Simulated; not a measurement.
## Σ57 (445) [1-10] symmetric tilt, annealed from start 1, in Al (fcc)

Prepared with Mendelev's EAM (Al_mm.eam.fs) in LAMMPS: 40 ps at 600 K, cooling over 40 ps and minimisation with the cell free along the normal, at the potential's lattice parameter; then scaled to the PBE one. Geometry as solved with PBE, support functions at accuracy medium on the grid of 420 eV run with the unnamed code.

```xyz
576
Lattice="21.58 0.00 0.00 0.00 17.15 0.00 0.00 0.00 26.20" Properties=species:S:1:pos:R:3 pbc="T T T"
Al     2.01     0.81     0.52
Al     0.08     0.81     2.40
Al     4.49    16.53     0.59
Al     2.61    16.53     2.82
Al     0.71    16.53     4.86
Al     7.00     0.81     0.62
Al     5.08     0.81     2.98
Al     3.18     0.81     5.22
Al     1.33     0.81     7.34
Al     9.35    16.53     1.47
Al     7.44    16.53     3.36
Al     5.57    16.53     5.48
Al     3.70    16.53     7.71
Al     1.87    16.53    10.03
Al    -0.04    16.53    12.60
Al    11.98     0.81     1.75
Al    10.00     0.82     3.77
Al     8.06     0.81     5.75
Al     6.15     0.81     7.88
Al     4.29     0.81    10.14
Al     2.48     0.81    12.47
Al    14.44    16.53     1.77
Al    12.53    16.53     4.05
Al    10.63    16.53     6.12
Al     8.67    16.53     8.08
Al     6.76    16.53    10.22
Al     4.98    16.53    12.51
Al    16.88     0.81     1.79
Al    15.00     0.81     4.15
Al    13.15     0.81     6.39
Al    11.28     0.81     8.48
Al     9.28     0.82    10.36
Al     7.44     0.82    12.54
Al    19.31    16.53     1.88
Al    17.44    16.53     4.24
Al    15.61    16.53     6.53
Al    13.79    16.53     8.79
Al    11.95    16.53    10.88
Al     9.89    16.53    12.58
Al    19.84     0.81     4.51
Al    18.04     0.81     6.72
Al    16.21     0.81     8.95
Al    14.32     0.81    11.32
Al    13.36     2.24    13.73
Al    20.48    16.53     7.01
Al    18.67    16.53     9.15
Al    16.78    16.53    11.33
Al    15.87     0.82    13.70
Al    21.14     0.82     9.50
Al    19.31     0.81    11.50
Al    18.34     2.24    13.62
Al     2.02     3.67     0.52
Al     0.08     3.67     2.40
Al     4.49     2.24     0.59
Al     2.61     2.24     2.82
Al     0.71     2.24     4.86
Al     7.00     3.67     0.62
Al     5.08     3.67     2.98
Al     3.18     3.67     5.22
Al     1.33     3.67     7.34
Al     9.35     2.24     1.46
Al     7.44     2.24     3.36
Al     5.57     2.24     5.48
Al     3.70     2.24     7.71
Al     1.87     2.24    10.03
Al    -0.04     2.24    12.60
Al    11.98     3.67     1.75
Al    10.01     3.67     3.77
Al     8.06     3.67     5.75
Al     6.15     3.67     7.88
Al     4.29     3.67    10.14
Al     2.48     3.67    12.47
Al    14.44     2.24     1.77
Al    12.53     2.24     4.05
Al    10.63     2.24     6.11
Al     8.67     2.24     8.08
Al     6.76     2.24    10.22
Al     4.98     2.24    12.51
Al    16.88     3.67     1.79
Al    15.00     3.67     4.15
Al    13.15     3.67     6.39
Al    11.28     3.67     8.48
Al     9.28     3.67    10.36
Al     7.44     3.67    12.54
Al    19.31     2.24     1.89
Al    17.44     2.24     4.24
Al    15.61     2.24     6.53
Al    13.79     2.24     8.79
Al    11.95     2.24    10.88
Al     9.89     2.24    12.59
Al    19.84     3.67     4.51
Al    18.04     3.67     6.72
Al    16.21     3.67     8.95
Al    14.32     3.67    11.32
Al    13.36     5.10    13.72
Al    20.48     2.24     7.01
Al    18.67     2.24     9.15
Al    16.78     2.24    11.33
Al    15.87     3.67    13.70
Al    21.14     3.67     9.50
Al    19.31     3.67    11.50
Al    18.35     5.10    13.62
Al     2.02     6.53     0.52
Al     0.08     6.53     2.40
Al     4.49     5.10     0.59
Al     2.61     5.10     2.82
Al     0.71     5.10     4.86
Al     7.00     6.53     0.62
Al     5.08     6.53     2.98
Al     3.18     6.53     5.22
Al     1.33     6.53     7.34
Al     9.35     5.10     1.46
Al     7.44     5.10     3.36
Al     5.57     5.10     5.48
Al     3.70     5.10     7.71
Al     1.87     5.10    10.03
Al    -0.04     5.10    12.60
Al    11.98     6.53     1.75
Al    10.01     6.53     3.77
Al     8.06     6.53     5.75
Al     6.15     6.53     7.88
Al     4.29     6.53    10.14
Al     2.48     6.53    12.47
Al    14.44     5.10     1.77
Al    12.53     5.10     4.05
Al    10.63     5.10     6.11
Al     8.67     5.10     8.08
Al     6.76     5.10    10.22
Al     4.98     5.10    12.51
Al    16.88     6.53     1.79
Al    15.00     6.53     4.15
Al    13.15     6.53     6.39
Al    11.28     6.53     8.48
Al     9.27     6.53    10.36
Al     7.44     6.53    12.54
Al    19.31     5.10     1.88
Al    17.44     5.10     4.24
Al    15.61     5.10     6.53
Al    13.79     5.10     8.79
Al    11.95     5.10    10.88
Al     9.89     5.10    12.58
Al    19.84     6.53     4.51
Al    18.04     6.53     6.72
Al    16.21     6.53     8.95
Al    14.32     6.53    11.32
Al    13.36     7.96    13.73
Al    20.48     5.10     7.01
Al    18.67     5.10     9.15
Al    16.78     5.10    11.33
Al    15.87     6.53    13.70
Al    21.14     6.53     9.50
Al    19.31     6.53    11.50
Al    18.35     7.96    13.62
Al     2.01     9.39     0.52
Al     0.08     9.39     2.40
Al     4.49     7.96     0.59
Al     2.61     7.96     2.82
Al     0.71     7.96     4.86
Al     7.00     9.39     0.62
Al     5.08     9.39     2.98
Al     3.18     9.39     5.22
Al     1.33     9.39     7.34
Al     9.35     7.96     1.47
Al     7.44     7.96     3.36
Al     5.57     7.96     5.48
Al     3.70     7.96     7.71
Al     1.87     7.96    10.03
Al    -0.04     7.96    12.60
Al    11.98     9.39     1.75
Al    10.01     9.39     3.77
Al     8.06     9.39     5.75
Al     6.15     9.39     7.88
Al     4.29     9.39    10.14
Al     2.48     9.39    12.47
Al    14.44     7.96     1.77
Al    12.53     7.96     4.05
Al    10.63     7.96     6.11
Al     8.67     7.96     8.08
Al     6.76     7.96    10.22
Al     4.98     7.96    12.51
Al    16.88     9.39     1.79
Al    15.00     9.39     4.15
Al    13.15     9.39     6.39
Al    11.28     9.39     8.48
Al     9.28     9.39    10.36
Al     7.44     9.39    12.54
Al    19.31     7.96     1.88
Al    17.44     7.96     4.24
Al    15.61     7.96     6.53
Al    13.79     7.96     8.79
Al    11.95     7.96    10.88
Al     9.89     7.96    12.59
Al    19.84     9.39     4.51
Al    18.04     9.39     6.72
Al    16.21     9.39     8.95
Al    14.32     9.39    11.32
Al    13.36    10.82    13.73
Al    20.48     7.96     7.01
Al    18.67     7.96     9.15
Al    16.78     7.96    11.33
Al    15.87     9.39    13.70
Al    21.14     9.39     9.49
Al    19.31     9.39    11.50
Al    18.35    10.82    13.62
Al     2.01    12.25     0.52
Al     0.08    12.25     2.40
Al     4.49    10.82     0.59
Al     2.61    10.82     2.82
Al     0.71    10.82     4.86
Al     7.00    12.25     0.62
Al     5.08    12.25     2.98
Al     3.18    12.25     5.22
Al     1.33    12.24     7.34
Al     9.35    10.82     1.47
Al     7.44    10.82     3.36
Al     5.57    10.82     5.48
Al     3.70    10.82     7.71
Al     1.87    10.82    10.03
Al    -0.04    10.82    12.60
Al    11.98    12.25     1.75
Al    10.01    12.25     3.77
Al     8.06    12.25     5.75
Al     6.15    12.25     7.88
Al     4.29    12.25    10.14
Al     2.48    12.25    12.47
Al    14.44    10.82     1.77
Al    12.53    10.82     4.05
Al    10.63    10.82     6.12
Al     8.67    10.82     8.08
Al     6.76    10.82    10.22
Al     4.98    10.82    12.51
Al    16.88    12.25     1.79
Al    15.00    12.25     4.15
Al    13.15    12.25     6.39
Al    11.28    12.25     8.48
Al     9.28    12.25    10.36
Al     7.44    12.25    12.54
Al    19.31    10.82     1.88
Al    17.44    10.82     4.24
Al    15.61    10.82     6.53
Al    13.79    10.82     8.79
Al    11.95    10.82    10.88
Al     9.89    10.82    12.58
Al    19.84    12.25     4.52
Al    18.04    12.25     6.72
Al    16.21    12.25     8.95
Al    14.32    12.25    11.32
Al    13.36    13.68    13.73
Al    20.48    10.82     7.01
Al    18.67    10.82     9.15
Al    16.78    10.82    11.33
Al    15.87    12.25    13.70
Al    21.14    12.25     9.50
Al    19.31    12.24    11.50
Al    18.35    13.67    13.62
Al     2.01    15.10     0.52
Al     0.08    15.10     2.40
Al     4.49    13.67     0.59
Al     2.61    13.67     2.82
Al     0.71    13.67     4.86
Al     7.00    15.10     0.62
Al     5.08    15.10     2.98
Al     3.18    15.10     5.22
Al     1.33    15.10     7.34
Al     9.35    13.67     1.46
Al     7.44    13.67     3.36
Al     5.57    13.67     5.48
Al     3.70    13.67     7.71
Al     1.87    13.67    10.03
Al    -0.04    13.67    12.60
Al    11.98    15.10     1.75
Al    10.01    15.10     3.77
Al     8.06    15.10     5.75
Al     6.15    15.10     7.88
Al     4.30    15.10    10.14
Al     2.48    15.10    12.47
Al    14.44    13.67     1.77
Al    12.53    13.67     4.05
Al    10.63    13.67     6.12
Al     8.67    13.67     8.08
Al     6.76    13.67    10.22
Al     4.98    13.67    12.51
Al    16.88    15.10     1.79
Al    15.00    15.10     4.15
Al    13.15    15.10     6.39
Al    11.28    15.10     8.48
Al     9.27    15.10    10.36
Al     7.44    15.10    12.54
Al    19.31    13.67     1.88
Al    17.44    13.67     4.24
Al    15.61    13.67     6.53
Al    13.79    13.67     8.79
Al    11.95    13.67    10.88
Al     9.89    13.67    12.58
Al    19.84    15.10     4.52
Al    18.04    15.10     6.72
Al    16.21    15.10     8.95
Al    14.32    15.10    11.32
Al    13.36    16.53    13.72
Al    20.48    13.67     7.01
Al    18.67    13.67     9.15
Al    16.78    13.67    11.33
Al    15.87    15.10    13.70
Al    21.14    15.10     9.50
Al    19.31    15.10    11.50
Al    18.35    16.53    13.62
Al     1.05     2.24    24.60
Al     3.58     0.81    24.43
Al     1.69     0.81    22.25
Al     6.04     2.24    24.42
Al     4.15     2.24    22.05
Al     2.32     2.24    19.82
Al    10.47     0.81    25.69
Al     8.41     0.82    23.99
Al     6.57     0.81    21.90
Al     4.75     0.81    19.64
Al     2.92     0.81    17.34
Al     1.05     0.81    14.99
Al    12.92     2.24    25.64
Al    11.09     2.24    23.46
Al     9.08     2.24    21.58
Al     7.21     2.24    19.50
Al     5.36     2.24    17.25
Al     3.48     2.24    14.89
Al    15.38     0.81    25.61
Al    13.60     0.82    23.32
Al    11.69     0.82    21.18
Al     9.73     0.82    19.22
Al     7.83     0.81    17.15
Al     5.92     0.82    14.88
Al    17.88     2.24    25.57
Al    16.07     2.24    23.24
Al    14.21     2.24    20.98
Al    12.30     2.24    18.85
Al    10.36     2.24    16.87
Al     8.38     2.24    14.85
Al    20.40     0.81    25.70
Al    18.49     0.81    23.13
Al    16.66     0.82    20.81
Al    14.79     0.82    18.58
Al    12.92     0.82    16.46
Al    11.01     0.81    14.57
Al    20.80     2.24    22.60
Al    19.04     2.24    20.44
Al    17.18     2.24    18.32
Al    15.28     2.24    16.08
Al    21.46     0.82    20.11
Al    19.65     0.81    17.96
Al    17.75     0.82    15.92
Al     0.52     2.24    17.62
Al    20.28     2.24    15.50
Al     1.05     5.10    24.60
Al     3.58     3.67    24.43
Al     1.69     3.67    22.25
Al     6.04     5.10    24.42
Al     4.15     5.10    22.05
Al     2.32     5.10    19.82
Al    10.47     3.67    25.69
Al     8.41     3.67    23.99
Al     6.57     3.67    21.90
Al     4.75     3.67    19.64
Al     2.92     3.67    17.34
Al     1.05     3.67    14.98
Al    12.92     5.10    25.64
Al    11.09     5.10    23.46
Al     9.08     5.10    21.58
Al     7.21     5.10    19.50
Al     5.36     5.10    17.25
Al     3.48     5.10    14.89
Al    15.38     3.67    25.61
Al    13.60     3.67    23.33
Al    11.69     3.67    21.18
Al     9.73     3.67    19.22
Al     7.83     3.67    17.15
Al     5.92     3.67    14.88
Al    17.89     5.10    25.57
Al    16.07     5.10    23.24
Al    14.21     5.10    20.98
Al    12.30     5.10    18.85
Al    10.36     5.10    16.87
Al     8.38     5.10    14.85
Al    20.40     3.67    25.70
Al    18.49     3.67    23.13
Al    16.66     3.67    20.81
Al    14.79     3.67    18.58
Al    12.92     3.67    16.46
Al    11.01     3.67    14.57
Al    20.80     5.10    22.60
Al    19.04     5.10    20.44
Al    17.18     5.10    18.32
Al    15.28     5.10    16.08
Al    21.46     3.67    20.11
Al    19.65     3.67    17.96
Al    17.75     3.67    15.92
Al     0.52     5.10    17.62
Al    20.28     5.10    15.50
Al     1.05     7.96    24.60
Al     3.58     6.53    24.43
Al     1.69     6.53    22.25
Al     6.04     7.96    24.42
Al     4.15     7.96    22.05
Al     2.32     7.96    19.82
Al    10.47     6.53    25.69
Al     8.41     6.53    23.99
Al     6.57     6.53    21.90
Al     4.75     6.53    19.64
Al     2.92     6.53    17.34
Al     1.05     6.53    14.98
Al    12.92     7.96    25.64
Al    11.09     7.96    23.46
Al     9.08     7.96    21.58
Al     7.21     7.96    19.50
Al     5.36     7.96    17.25
Al     3.48     7.96    14.89
Al    15.38     6.53    25.61
Al    13.60     6.53    23.32
Al    11.70     6.53    21.18
Al     9.73     6.53    19.22
Al     7.83     6.53    17.15
Al     5.92     6.53    14.88
Al    17.88     7.96    25.57
Al    16.07     7.96    23.24
Al    14.21     7.96    20.98
Al    12.30     7.96    18.85
Al    10.36     7.96    16.87
Al     8.38     7.96    14.85
Al    20.40     6.53    25.70
Al    18.49     6.53    23.13
Al    16.66     6.53    20.81
Al    14.79     6.53    18.58
Al    12.92     6.53    16.46
Al    11.01     6.53    14.57
Al    20.80     7.96    22.60
Al    19.04     7.96    20.44
Al    17.18     7.96    18.32
Al    15.28     7.96    16.08
Al    21.45     6.53    20.11
Al    19.65     6.53    17.96
Al    17.75     6.53    15.92
Al     0.52     7.96    17.62
Al    20.28     7.96    15.50
Al     1.05    10.82    24.60
Al     3.58     9.39    24.43
Al     1.69     9.39    22.25
Al     6.04    10.82    24.42
Al     4.15    10.82    22.05
Al     2.32    10.82    19.82
Al    10.47     9.39    25.69
Al     8.41     9.39    23.99
Al     6.57     9.39    21.90
Al     4.75     9.39    19.64
Al     2.92     9.39    17.34
Al     1.05     9.39    14.99
Al    12.92    10.82    25.64
Al    11.09    10.82    23.46
Al     9.08    10.82    21.58
Al     7.21    10.82    19.50
Al     5.36    10.82    17.25
Al     3.48    10.82    14.89
Al    15.38     9.39    25.61
Al    13.60     9.39    23.32
Al    11.69     9.39    21.18
Al     9.73     9.39    19.22
Al     7.83     9.39    17.15
Al     5.92     9.39    14.88
Al    17.89    10.82    25.57
Al    16.07    10.82    23.24
Al    14.21    10.82    20.98
Al    12.30    10.82    18.85
Al    10.36    10.82    16.87
Al     8.38    10.82    14.85
Al    20.40     9.39    25.70
Al    18.49     9.39    23.13
Al    16.66     9.39    20.81
Al    14.79     9.39    18.58
Al    12.92     9.39    16.46
Al    11.01     9.39    14.57
Al    20.80    10.82    22.60
Al    19.03    10.82    20.44
Al    17.18    10.82    18.32
Al    15.28    10.82    16.08
Al    21.46     9.39    20.11
Al    19.65     9.39    17.96
Al    17.75     9.39    15.92
Al     0.52    10.82    17.62
Al    20.28    10.82    15.50
Al     1.05    13.67    24.60
Al     3.58    12.25    24.43
Al     1.69    12.25    22.25
Al     6.04    13.67    24.42
Al     4.15    13.67    22.05
Al     2.32    13.67    19.82
Al    10.47    12.25    25.69
Al     8.41    12.25    23.99
Al     6.57    12.25    21.90
Al     4.75    12.25    19.64
Al     2.92    12.25    17.34
Al     1.05    12.25    14.98
Al    12.92    13.67    25.64
Al    11.09    13.67    23.46
Al     9.08    13.68    21.58
Al     7.21    13.68    19.50
Al     5.36    13.67    17.25
Al     3.48    13.67    14.89
Al    15.38    12.25    25.61
Al    13.60    12.25    23.32
Al    11.69    12.25    21.18
Al     9.73    12.25    19.22
Al     7.83    12.25    17.15
Al     5.92    12.25    14.88
Al    17.88    13.67    25.57
Al    16.07    13.67    23.24
Al    14.21    13.68    20.98
Al    12.30    13.68    18.85
Al    10.36    13.67    16.87
Al     8.38    13.67    14.85
Al    20.40    12.25    25.70
Al    18.49    12.25    23.13
Al    16.66    12.25    20.81
Al    14.79    12.25    18.58
Al    12.92    12.25    16.46
Al    11.01    12.24    14.57
Al    20.80    13.67    22.60
Al    19.04    13.68    20.44
Al    17.18    13.68    18.32
Al    15.28    13.68    16.08
Al    21.46    12.25    20.11
Al    19.65    12.25    17.96
Al    17.75    12.25    15.92
Al     0.52    13.67    17.62
Al    20.28    13.68    15.50
Al     1.05    16.53    24.60
Al     3.58    15.10    24.43
Al     1.69    15.10    22.25
Al     6.04    16.53    24.42
Al     4.15    16.53    22.05
Al     2.32    16.53    19.82
Al    10.47    15.10    25.69
Al     8.41    15.10    23.99
Al     6.57    15.10    21.90
Al     4.75    15.10    19.64
Al     2.92    15.10    17.34
Al     1.05    15.10    14.98
Al    12.92    16.53    25.64
Al    11.09    16.53    23.46
Al     9.08    16.53    21.58
Al     7.21    16.53    19.50
Al     5.36    16.53    17.25
Al     3.48    16.53    14.89
Al    15.38    15.10    25.61
Al    13.60    15.10    23.32
Al    11.69    15.10    21.18
Al     9.73    15.10    19.22
Al     7.83    15.10    17.15
Al     5.92    15.10    14.88
Al    17.88    16.53    25.57
Al    16.07    16.53    23.24
Al    14.21    16.53    20.98
Al    12.30    16.53    18.85
Al    10.36    16.53    16.87
Al     8.38    16.53    14.85
Al    20.40    15.10    25.70
Al    18.49    15.10    23.13
Al    16.66    15.10    20.81
Al    14.79    15.10    18.58
Al    12.92    15.10    16.46
Al    11.01    15.10    14.57
Al    20.80    16.53    22.60
Al    19.03    16.53    20.44
Al    17.18    16.53    18.32
Al    15.28    16.53    16.08
Al    21.45    15.10    20.11
Al    19.65    15.10    17.96
Al    17.75    15.10    15.92
Al     0.52    16.53    17.62
Al    20.28    16.53    15.50
```
